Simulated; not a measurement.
Output of an unnamed-code run (abridged):

```
WARN output.stress: scf.convergence.dr2_threshold = 1e-7 eV (the SCF's general default) is looser than the 8e-10 eV advised for a printed stress (1e-10 eV for …
WARN output.stress: scf.exx.energy_threshold = 1e-6 eV is looser than the 8e-8 eV advised for a stress under a hybrid functional (1e-8 eV for each atom of the …
WARN dft: RAYON_NUM_THREADS=1 ignored (pool sized by the plan → 1); use --threads N
Pseudopotentials: kind: paw
Pseudopotential: Zn, paw, valence charge 12
Pseudopotential: Ge, paw, valence charge 14
Pseudopotential: P, paw, valence charge 5
Crystal: 8 atoms, lattice volume = 149.242 Å³
Basis set: ecut = 420 eV, 2897 PW (Γ), exchange–correlation on 90×90×90 points (8 copies of the dense FFT grid, shifted against one another)
Bands: 44, of which v1, the nominal top of the filled ones, is band 36 counted from 1 (35 counted from 0)
Symmetry: 8 space group operations
Space group: I-42d (ITA 122), of the structure as read, at distance tolerance 5.3e-5 Å
k-points: 6 of 27 (time reversal used)
PAW frozen core: Zn, regenerated for the run's functional, and the local potential with it
PAW frozen core: Ge, regenerated for the run's functional, and the local potential with it
PAW frozen core: P, regenerated for the run's functional, and the local potential with it
Initial density: superposition of atomic densities (neutral atoms: chi_scale 0, normalization atom), corrected by the library's trained network
Initial wavefunctions: pseudopotential atomic-orbital guess
Eigensolver: davidson
Functional: x = pbe(κ = 0.804, μ = 0.2195149727645171), c = pbe(β = 0.06672455060314922), warm-up for x = 0.75 pbe(κ = 0.804, μ = 0.2195149727645171) + 0.25 exact, c = pbe(β = 0.06672455060314922)
   [... inner SCF lines left out ...]
SCF 1 stopped early in 3 iterations: F = -18252.151593 eV  dr2 = 5.98e-5
Functional: x = 0.75 pbe(κ = 0.804, μ = 0.2195149727645171) + 0.25 exact, c = pbe(β = 0.06672455060314922)
Exchange kernel: α = 0.2500, full range, Wigner–Seitz truncation, v(0) = 8750.7037 eV·Å³, q-mesh 3×3×3, nearest image of the exchange supercell L = 15.99 Å, …
SCF 2 stopped early in 6 iterations: F = -18256.921709 eV  dr2 = 1.75e-5
hybrid outer 1: dexx = +5.245e-2 eV, tail = 1.89e-4 eV
Exchange kernel: α = 0.2500, full range, Wigner–Seitz truncation, v(0) = 8750.7037 eV·Å³, q-mesh 3×3×3, nearest image of the exchange supercell L = 15.99 Å, …
SCF 3 converged in 6 iterations: F = -18256.921415 eV  dr2 = 4.00e-10
hybrid outer 2: dexx = +6.757e-6 eV, tail = 8.52e-8 eV, Δε = 7.53e-3 eV (about 2.23e-4 eV left of the loop's levels), ΔF = 4.49e-3 eV/Å (tail 8.43e-4)
Exchange kernel: α = 0.2500, full range, Wigner–Seitz truncation, v(0) = 8750.7037 eV·Å³, q-mesh 3×3×3, nearest image of the exchange supercell L = 15.99 Å, …
SCF 4 converged in 2 iterations: F = -18256.921416 eV  dr2 = 4.36e-10
hybrid outer 3: dexx = +1.575e-9 eV, tail = 1.12e-9 eV, Δε = 8.56e-5 eV (about 1.81e-5 eV left of the loop's levels), ΔF = 2.21e-5 eV/Å (tail 6.49e-5)
hybrid SCF converged: 3 outer / 14 inner (+3 warm-up), last move |dexx| = 1.57e-9 eV, tail = 1.12e-9 eV
Stability not checked (fock_operator)
Free energy (F): -18256.921416 eV
Frozen-core exchange: fock
Harris-Foulkes:  -18256.921416 eV  (|F-HF|=8.73e-11)
Internal energy: -18256.921416 eV  (E = F + TS)
E sigma→0 (E₀):  -18256.921416 eV
Fermi energy:    8.772916 eV
--- Per-component energies (eV) ---
  E_band       = -400.993554
  E_kinetic    = 772.261091
  E_local      = -9097.528652  (includes V_loc(G=0)·N_el)
  E_nonlocal   = 2207.818226
  E_hartree    = 3923.684542
  E_xc         = -521.313166
  E_vxc        = -374.305174  (∫ρ·V_xc dr)
  E_exx        = -255.479455  (= α·E_x^exact, valence–valence)
  E_paw        = -9880.834168  (= ΣΔE_a)
  E_vpaw       = -1245.648473  (= ΣTr[D̂ρ^β])
  E_aug_tail   = -0.000174  (compensation charges beyond the density's cutoff)
  E_ewald      = -5405.598641
  E_core_change = 0.068982  (= ΣΔE_core)
  E_smearing   = -0.000000  (= −TS)
  E_closure    = 0.000000  (closes the sum)
  Σ components = -18256.921416   (vs F -18256.921416, Δ=3.64e-12)
--- Forces (eV/Å), atoms counted from 1 ---
  atom   1  Zn     0.00000000    -0.00000000    -0.00000000
  atom   2  Zn     0.00000000     0.00000000    -0.00000000
  atom   3  Ge     0.00000000    -0.00000000     0.00000000
  atom   4  Ge     0.00000000     0.00000000     0.00000000
  atom   5  P     -0.00000000     0.04438669     0.00000000
  atom   6  P      0.04438669     0.00000000     0.00000000
  atom   7  P     -0.00000000    -0.04438669     0.00000000
  atom   8  P     -0.04438669    -0.00000000     0.00000000
  max |Σ_I F_I| component: 2.78e-17 eV/Å
--- Stress (GPa, compression-positive) ---
        7.342131      -0.000000       0.000000
       -0.000000       7.342131       0.000000
        0.000000       0.000000       6.924513
  P = ⅓ Tr σ = 7.2029 GPa (72.029 kbar)
  The stress holds the Pulay correction. Without it, at fixed plane waves, as pw.x and ABINIT print it: P = 7.1258 GPa
--- Band table (eV; the first three rows and the last of 6) ---
  k-point 0: bands = ["-20.6267", "-20.6253", "-20.6253", "-20.6194", "-20.6119", "-20.6119", "-20.5805", "-20.5768", "-20.5753", "-20.5711", "-7.7327", "-4.1912", "-4.1851", "-4.1851", "-3.1068", "-1.4935", "-1.4616", "-1.4616", "-1.3676", [...]
  k-point 1: bands = ["-20.6265", "-20.6252", "-20.6217", "-20.6188", "-20.6150", "-20.6145", "-20.5790", "-20.5772", "-20.5741", "-20.5720", "-6.9064", "-5.4536", "-4.7674", "-4.3988", "-2.0341", "-1.7080", "-1.4739", "-1.4713", "-1.3460", [...]
  k-point 2: bands = ["-20.6268", "-20.6257", "-20.6237", "-20.6191", "-20.6149", "-20.6110", "-20.5799", "-20.5776", "-20.5740", "-20.5715", "-7.1936", "-5.3659", "-4.5344", "-4.3566", "-2.2618", "-1.6980", "-1.5034", "-1.4488", "-1.4052", [...]
  k-point 5: bands = ["-20.6274", "-20.6258", "-20.6229", "-20.6214", "-20.6134", "-20.6102", "-20.5797", "-20.5790", "-20.5726", "-20.5718", "-6.5676", "-6.1808", "-5.0025", "-4.1971", "-1.8725", "-1.8423", "-1.4769", "-1.4585", "-1.4213", [...]
```

The structure:

```xyz
8
Lattice="-2.6649 2.6649 5.2537 2.6649 -2.6649 5.2537 2.6649 2.6649 -5.2537" Properties=species:S:1:pos:R:3 pbc="T T T"
Zn     0.0000     2.6649     2.6269
Zn     0.0000     0.0000     0.0000
Ge     2.6649     0.0000     2.6269
Ge     0.0000     0.0000     5.2537
P      1.3325    -1.3082     3.9403
P      1.3568     1.3325     1.3134
P      1.3325     3.9731    -1.3134
P      1.3082     1.3325     6.5671
```

Question: Write an input that gives this output.

Answer: Other spellings and defaults could give the same log, and not every line can be read from it. The input that was run (DFT, PBE0, plane waves, default PAW files made with PBE):

Unnamed-code input:
```yaml
# ZnGeP2
crystal:
  lattice:
    - [-2.66491000, 2.66491000, 5.25371400]
    - [2.66491000, -2.66491000, 5.25371400]
    - [2.66491000, 2.66491000, -5.25371400]
  atoms:
    - { symbol: Zn, position: [0.75000000, 0.25000000, 0.50000000] }
    - { symbol: Zn, position: [0.00000000, 0.00000000, 0.00000000] }
    - { symbol: Ge, position: [0.25000000, 0.75000000, 0.50000000] }
    - { symbol: Ge, position: [0.50000000, 0.50000000, 0.00000000] }
    - { symbol: P, position: [0.12956000, 0.62500000, 0.00456000] }
    - { symbol: P, position: [0.37500000, 0.37956000, 0.50456000] }
    - { symbol: P, position: [0.62044000, 0.12500000, 0.99544000] }
    - { symbol: P, position: [0.87500000, 0.87044000, 0.49544000] }
basis:
  ecutwfc: 420.0 eV
kpoints:
  mp_grid:
    grid: [3, 3, 3]
hamiltonian:
  xc: pbe0
  pseudopotentials:
    kind: paw
scf:
  occupations:
    method: fermi_dirac
    width: 0.05 eV
output:
  forces: true
  eigenvalues: true
  stress: true
```

The starting cell comes from a database of computed structures (which also holds hypothetical and non-ambient phases and stackings), without a prior relaxation at this level. Its lattice was rescaled by a random factor within 2.5 % of one. With a pressure of about 7 GPa the cell is away from its equilibrium volume at this level. The unnamed code's pressure includes its estimate of the finite-basis (Pulay) stress.

The unnamed code is a program for electronic structure.
